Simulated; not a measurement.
Defect migration in Ta3N5 (Cmcm): N vacancy, charge state +3. These are PBE, PAW (plane waves to 420 eV) values and carry that method's errors.

Settings: 96 host sites, the relaxed PBE lattice, the Γ point alone, smearing 0.01 eV, spin-restricted, no image-charge correction. Energies are static. Spin-orbit coupling is left out. The charge state is imposed; whether it is stable for some Fermi level was not computed. Forms of the defect that were not tried may lie lower. The start lies 0.42 eV above the lowest site run (PBE).

Image 2 of the converged band (one N atom jumps into the vacancy from a nearby N site), 0.88 eV above the start, with the true forces in eV/Å:

```xyz
95
Lattice="11.705 0.000 0.000 0.000 10.305 0.000 0.000 0.000 10.339" Properties=species:S:1:pos:R:3:forces:R:3 pbc="T T T"
Ta     1.877     3.251     2.606   -0.0052   -0.1019    0.1616
Ta     5.857     3.135     2.539   -0.0309   -0.0125    0.0313
Ta     9.739     3.180     2.546   -0.0041   -0.0293    0.0249
Ta     0.052     1.834     7.850   -0.0514   -0.0246    0.1042
Ta     3.915     1.955     7.783   -0.0130    0.0085    0.0174
Ta     7.786     1.989     7.787   -0.0043   -0.0238   -0.0116
Ta    -0.153     1.255     4.449    0.0996    0.0088   -0.1049
Ta     4.067     1.376     4.508   -0.1003   -0.0038    0.0009
Ta     7.833     1.280     4.522    0.0082    0.0290   -0.0151
Ta     2.184     3.850     5.812    0.0278   -0.0494   -0.0308
Ta     5.832     3.889     5.778    0.0132    0.0202   -0.0210
Ta     9.524     3.773     5.817   -0.0336    0.0069    0.0140
Ta     1.947     3.755     9.689   -0.0329    0.0114    0.0970
Ta     5.856     3.768     9.683   -0.0168   -0.0050    0.0095
Ta     9.789     3.778     9.701   -0.0262    0.0090    0.0101
Ta    -0.009     1.387     0.685   -0.0088   -0.0033    0.0153
Ta     3.855     1.367     0.628   -0.0062    0.0060    0.0164
Ta     7.796     1.371     0.638   -0.0104   -0.0100   -0.0051
N      2.236     4.742     3.951    0.0277    0.0547   -0.0211
N      5.857     4.666     3.951   -0.0030    0.0214   -0.0158
N      9.840     4.657     3.941    0.0033    0.0199    0.0087
N     -0.197     0.503     6.331    0.1423    0.1430   -0.0347
N      3.823     0.503     6.381    0.0007    0.0143    0.0049
N      7.799     0.491     6.358   -0.0067    0.0074    0.0018
N      0.099     0.441     9.128   -0.0224   -0.0232    0.0510
N      3.895     0.474     9.131   -0.0261   -0.0063    0.0016
N      7.819     0.484     9.105   -0.0018   -0.0025    0.0005
N      1.823     4.670     1.233   -0.0434   -0.0254    0.0319
N      5.839     4.653     1.212   -0.0061    0.0002   -0.0003
N      9.747     4.669     1.191   -0.0104    0.0033    0.0049
N      3.967     3.156     5.894    0.0286    0.0837    0.0587
N      7.728     3.267     5.958   -0.0103   -0.0090   -0.0016
N      1.338     2.413     4.834    0.7120   -0.3055   -0.6322
N      5.900     1.871     4.364   -0.0506    0.0067    0.0142
N      9.736     2.042     4.470    0.0372    0.0271    0.0443
N      1.949     1.992     0.789   -0.0201   -0.0026    0.0474
N      5.815     1.960     0.802   -0.0125    0.0028   -0.0118
N      9.735     1.951     0.749   -0.0190    0.0033   -0.0025
N     -0.011     3.144     9.571   -0.0088   -0.0077    0.0440
N      3.890     3.186     9.554   -0.0461   -0.0128   -0.0230
N      7.831     3.188     9.513   -0.0152    0.0077    0.0070
N      1.893     2.714     7.686   -0.1106    0.0060   -0.1405
N      5.851     2.596     7.767   -0.0092   -0.0117    0.0124
N      9.890     2.708     7.558   -0.0187    0.0137   -0.0086
N     -0.028     2.434     2.532   -0.0795   -0.0004   -0.0429
N      3.775     2.450     2.736    0.0347    0.0186   -0.0436
N      7.797     2.527     2.567   -0.0119   -0.0219    0.0259
Ta     0.015     8.248     2.576   -0.0213   -0.0292   -0.0356
Ta     3.899     8.289     2.590   -0.0022   -0.0128   -0.0101
Ta     7.824     8.252     2.564   -0.0176    0.0055    0.0072
Ta     1.936     7.175     7.727    0.0052   -0.0281    0.0115
Ta     5.836     7.201     7.759    0.0091    0.0096   -0.0030
Ta     9.755     7.163     7.727   -0.0021    0.0177    0.0028
Ta     1.972     6.578     4.529   -0.0039    0.0116    0.0395
Ta     5.852     6.587     4.494    0.0023    0.0151    0.0032
Ta     9.770     6.524     4.517    0.0065    0.0006    0.0208
Ta    -0.016     8.884     5.811   -0.0115    0.0286    0.0189
Ta     3.890     8.930     5.812   -0.0043    0.0189    0.0039
Ta     7.807     8.880     5.823   -0.0043    0.0303   -0.0078
Ta     0.000     8.859     9.761    0.0064   -0.0403    0.0055
Ta     3.899     8.892     9.733   -0.0141   -0.0043    0.0006
Ta     7.808     8.912     9.712   -0.0061   -0.0005    0.0073
Ta     1.960     6.537     0.590    0.0029   -0.0562    0.0520
Ta     5.847     6.526     0.610   -0.0114   -0.0138    0.0037
Ta     9.745     6.545     0.589   -0.0151   -0.0078    0.0054
N      0.155     9.752     3.910   -0.0843    0.0193    0.0031
N      3.955     9.827     3.937   -0.0225    0.0345    0.0053
N      7.899     9.793     3.911    0.0077    0.0165    0.0076
N      1.740     5.687     6.395   -0.0306   -0.0355   -0.0145
N      5.778     5.673     6.403    0.0206    0.0266   -0.0066
N      9.696     5.642     6.382    0.0024    0.0072    0.0010
N      2.035     5.619     9.115    0.0183   -0.0073    0.0121
N      5.872     5.626     9.103   -0.0127    0.0039    0.0042
N      9.804     5.631     9.094   -0.0111   -0.0076    0.0032
N     -0.068     9.812     1.222   -0.0011   -0.0268    0.0279
N      3.853     9.817     1.225    0.0016    0.0063    0.0025
N      7.780     9.819     1.214   -0.0048   -0.0098    0.0047
N      1.955     8.356     5.940   -0.0024    0.0163    0.0259
N      5.855     8.332     5.920   -0.0045    0.0147    0.0080
N      9.753     8.317     5.916    0.0068    0.0413    0.0227
N     -0.004     7.132     4.405   -0.0057    0.0532    0.0297
N      3.909     7.168     4.416   -0.0037    0.0329    0.0078
N      7.806     7.130     4.400    0.0018    0.0147    0.0029
N      0.005     7.121     0.736    0.0016   -0.0080    0.0049
N      3.907     7.110     0.758   -0.0008    0.0063    0.0162
N      7.802     7.113     0.744   -0.0092    0.0045    0.0073
N      1.949     8.320     9.579   -0.0062   -0.0098   -0.0022
N      5.852     8.336     9.575   -0.0081    0.0001    0.0003
N      9.749     8.335     9.564   -0.0066   -0.0075    0.0025
N     -0.007     7.850     7.740   -0.0064    0.0155    0.0024
N      3.899     7.846     7.751   -0.0088   -0.0055   -0.0006
N      7.804     7.849     7.738    0.0029    0.0004   -0.0019
N      1.958     7.607     2.575    0.0006    0.0006   -0.0020
N      5.854     7.606     2.578   -0.0071    0.0155    0.0071
N      9.758     7.598     2.562   -0.0052    0.0015   -0.0020
```
